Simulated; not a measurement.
# GeS (model structure, started from the zincblende type, F-43m, No. 216, 2 atoms in the cell): properties by level of theory

| level (code) | equilibrium lattice constant a (Å) | formation enthalpy (eV/atom) |
|---|---|---|
| PBE | 6.096 | 0.035 |
| PBEsol | [?] | 0.083 |
| PBE-D3(BJ) | 6.050 | 0.030 |

Fill in the missing entries.


- PBEsol, equilibrium lattice constant a (Å): 5.989

The program's density-functional and Hartree–Fock values are scalar-relativistic unless marked +SOC, with PAW data made under PBE.

Computed values are for the static lattice.

A model structure was made by putting elements into a prototype or built by hand; it is no filed structure, need not be a known phase, and can be a saddle point held by its symmetry.
